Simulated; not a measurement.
## Exchange in MnSi (P2_13, 8 atoms a cell, 11.3 Å³ an atom, 5 GPa at this level, PBE in place of PBEsol)

Level of theory: PBE (plane waves, PAW).

Cell vectors (Å): (4.484, 0.000, 0.000); (0.000, 4.484, 0.000); (0.000, 0.000, 4.484).

Couplings at constrained moments on a 10×10×10 mesh. Fermi-Dirac width 0.1 eV. Tables hold the largest couplings alone, and the last shell is listed only in part. The code flags the spin-wave stiffness as unsettled on this mesh, so distant couplings and the temperatures carry a mesh error.

Convention: E = −Σ J_ij e_i·e_j over ordered pairs i ≠ j of unit vectors, so each pair counts twice and J > 0 favours parallel moments.

Imposed reference state: ferromagnetic, moments Mn1 0.90, Mn2 0.90, Mn3 0.90, Mn4 0.90 μB.

```csv
site,partner,distance (Å),neighbours,J (meV)
Mn1,Mn2,2.75,2,7.04
Mn1,Mn3,2.75,2,7.04
Mn1,Mn4,2.75,2,7.04
Mn2,Mn3,2.75,2,7.04
Mn2,Mn4,2.75,2,7.04
Mn3,Mn4,2.75,2,7.04
Mn1,Mn2,5.26,2,-0.66
Mn1,Mn3,5.26,2,-0.66
Mn1,Mn4,5.26,2,-0.66
Mn2,Mn3,5.26,2,-0.66
Mn2,Mn4,5.26,2,-0.66
Mn3,Mn4,5.26,2,-0.66
Mn1,Mn2,6.91,2,-0.65
Mn1,Mn3,6.91,2,-0.65
```

Task: What follows for the magnetic order?

Result: The imposed order is stable against small rotations, though it was not shown to be the lowest; its couplings give 110 K (Tyablikov) and 280 K (mean field) for classical moments. Spin-orbit coupling is left out, so the long-period helix that it causes in real MnSi can't appear here. MnSi is also a weak itinerant magnet, for which moments of fixed length are a crude model, so neither temperature is a prediction of the real one.
